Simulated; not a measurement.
The reference is double-hcp (dhcp) La (space group P6_3/mmc, No. 194; a = 3.7847 Å, c = 12.0294 Å).

Structures relaxed with r2SCAN (PAW; 500 eV plane waves; no spin-orbit coupling), earlier PAW set.

Base:

Simulated powder pattern, Cu Kα1, λ = 1.54056 Å (kinematic, ideal powder, no thermal factors, no anomalous dispersion; the 14 strongest lines at most, above 2 %, up to 2θ = 90°):

```tsv
2θ (°)	I/Imax (%)	hkl
27.18	7.8	(100)
28.20	43	(101)
29.68	33	(004)
31.05	100	(102)
35.34	24	(103)
46.80	11	(105)
48.04	26	(110)
53.54	21	(106)
56.64	6.0	(201)
57.49	30	(114)
58.31	16	(202)
74.76	7.9	(206)
78.82	14	(212)
81.73	11	(118)
```

Modification: full substitution La → Zr, then cell and atoms are relaxed.

Question: How do the reflections move or split?

Answer: 
Simulated powder pattern, Cu Kα1, λ = 1.54056 Å (kinematic, ideal powder, no thermal factors, no anomalous dispersion; the 14 strongest lines at most, above 2 %, up to 2θ = 90°):

| 2θ (°) | I/Imax (%) | hkl |
|---|---|---|
| 31.84 | 8.0 | (100) |
| 33.02 | 43 | (101) |
| 34.58 | 34 | (004) |
| 36.36 | 100 | (102) |
| 41.40 | 23 | (103) |
| 47.72 | 5.1 | (104) |
| 55.01 | 9.9 | (105) |
| 56.74 | 24 | (110) |
| 63.14 | 19 | (106) |
| 67.24 | 5.4 | (201) |
| 68.18 | 27 | (114) |
| 69.28 | 15 | (202) |
| 72.04 | 4.4 | (107) |
| 89.98 | 7.8 | (206) |

The indices refer to each structure's own conventional cell; one index is shown for lines that coincide.

The Zr cell keeps the dhcp stacking of La and is hypothetical: zirconium itself is simple hcp at ambient conditions, with the same space group but a different pattern. No phonon test of stability was made. All final runs are without spin polarisation.
